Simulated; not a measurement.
Defect calculation: C on the N site in the NiAs-type model of WN (P6_3/mmc)

Level of theory: PBE, PAW (plane waves to 420 eV). Details: 96-site cell; 4×4×3 shifted k-points; start: the N site; no spin–orbit coupling; not converged in cell size; the relaxation kept the symmetry of the starting site; flagged in the runs: a host that isn't quite at rest in this cell.

Neighbours after relaxation, in Å: of the C atom: W 2.18, W 2.18, W 2.18, W 2.18, W 2.18, W 2.18.

Formation energies E_f are those of the neutral cell. Chemical conditions: W-rich (Δμ(N) = -0.34 eV, Δμ(C) = -0.29 eV, bounded by hexagonal WC; only phases computed here count, gases as isolated molecules at 0 K). Reference phases: C: graphite, N: N2 molecule in a box.

```
charge         moment (μB)  largest move off a lattice site (Å)  E_f, W-rich (eV)
------  ------------------  -----------------------------------  ----------------
0       not spin-polarised                                 0.02              0.33
```

Flagged in the runs: a host that isn't quite at rest in this cell.

All states together cost around 26 core-minutes (rough).
